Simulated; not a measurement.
## Pt, response to strain

Start from Pt in the fcc (Cu type) structure (space group Fm-3m, No. 225; a = 3.9721 Å; relaxed with 0.1 eV smearing). Axes: x, y, z lie along the cube axes.

Strains are applied to the cell and any free atomic positions relax; under biaxial strain the out-of-plane vector relaxes too.

The values are results of plane-wave PAW DFT at the PBE level (unnamed code 420 eV), no spin-orbit coupling, not measurements.

Notes on the quantities. energy relative to the base: free energy F; in-plane stress: mean in-plane stress (compression positive).

| case | energy relative to the base | ratio −ε⊥/ε∥ | in-plane stress |
|---|---|---|---|
| base | 0 meV/atom | – | – |
| biaxial strain −2.50 %, plane normal [111], relaxed out of plane | +22 meV/atom | 1.22 | +9.4 GPa |
| biaxial strain −2.08 %, plane normal [111], relaxed out of plane | +15 meV/atom | 1.21 | +7.5 GPa |
| biaxial strain −1.67 %, plane normal [111], relaxed out of plane | +9.2 meV/atom | ___ | +5.9 GPa |
| biaxial strain −1.25 %, plane normal [111], relaxed out of plane | ___ | 1.19 | +4.2 GPa |
| biaxial strain −0.83 %, plane normal [111], relaxed out of plane | +2.2 meV/atom | 1.18 | +2.7 GPa |
| biaxial strain −0.42 %, plane normal [111], relaxed out of plane | +0.5 meV/atom | – | +1.3 GPa |
| biaxial strain +0.83 %, plane normal [111], relaxed out of plane | +2.0 meV/atom | 1.13 | ___ |
| biaxial strain +2.08 %, plane normal [111], relaxed out of plane | +12 meV/atom | 1.09 | -5.7 GPa |
| biaxial strain +2.50 %, plane normal [111], relaxed out of plane | +17 meV/atom | 1.08 | -6.7 GPa |

**Question.** Some entries are withheld; estimate them.

**Answer.** 
- biaxial strain −1.67 %, plane normal [111], relaxed out of plane, ratio −ε⊥/ε∥: 1.20
- biaxial strain −1.25 %, plane normal [111], relaxed out of plane, energy relative to the base: +5.0 meV/atom
- biaxial strain +0.83 %, plane normal [111], relaxed out of plane, in-plane stress: -2.5 GPa

Whether these cells are dynamically stable was not tested. All final runs are without spin polarisation. Pt lies near a magnetic instability that expansion can trigger; it was not tested.
